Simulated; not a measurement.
# A computed series for Cd: element substitutions

Take Cd in the hcp (Mg type) structure (space group P6_3/mmc, No. 194; a = 2.962 Å, c = 5.798 Å) as the base.

Each row replaces one element on all its sites; cell and atoms are relaxed.

Calculations: r2SCAN (PAW, spin-orbit coupling left out).

| change | density | c/a ratio |
|---|---|---|
| base | 8.47 g/cm³ | 1.957 |
| Cd → Re | 21.04 g/cm³ | 1.618 |
| Cd → Pd | 11.78 g/cm³ | 1.685 |
| Cd → Ag | 10.34 g/cm³ | 1.636 |

Whether these cells are dynamically stable was not tested. For Pd in this form, whether it has been made was not checked. All final runs are without spin polarisation. Re, Pd and Ag all keep the hcp structure (P6_3/mmc) on relaxing, with a much smaller c/a ratio than Cd. No dispersion term is included. Pd has a high density of states at the Fermi level and may be magnetic at this level. This is not the structure that Pd has at room temperature and ambient pressure. This is not the structure that Ag has at room temperature and ambient pressure.
